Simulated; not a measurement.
InP under load (space group P6_3mc), r2SCAN with spin-orbit coupling, rigid bands. Condition of this run: biaxial stress in the c plane of -1 GPa (compression positive) (the target of the relaxation). Band gap 1.14 eV, N_c = 6.54e17 cm⁻³ and N_v = 2.03e19 cm⁻³ at 300 K, conductivity masses along z (a = (4.18, 0.00, 0.00) Å; b = (-2.09, 3.62, 0.00) Å; c = (0.00, 0.00, 6.78) Å) of 0.0838 mₑ (electrons) and 0.880 mₑ (holes). Take k_BT = 0.02585 eV.

Problem. Find the intrinsic carrier density and the intrinsic Fermi level.

Solution. n_i = √(N_c N_v) exp(−E_g/2k_BT) = 3.64e18 × exp(−22.05) = 9.7e8 cm⁻³. The level lies (k_BT/2) ln(N_v/N_c) = 44 meV from mid-gap (positive towards the conduction band). Each 0.1 eV added to the gap lowers n_i by a factor of 6.9.

Problem. What thermal injection velocity √(2k_BT/πm) limits a ballistic channel along the direction named?

Solution. 1.86e7 cm/s for electrons and 5.74e6 cm/s for holes, a ratio of √(m_h/m_e) = 3.24, for dilute carriers.

Problem. What built-in voltage has an abrupt junction with N_A = 1e16 and N_D = 1e17 cm⁻³, all dopants ionised?

Solution. V_bi = E_g/e − (k_BT/e) ln(N_c N_v/(N_A N_D)) = 1.14 − 0.02585 × 9.49 = 0.89 V, for the computed gap.

Rigid bands with the computed gap; masses take one relaxation time for all states. Geometry: cell and atoms relaxed with PBEsol.
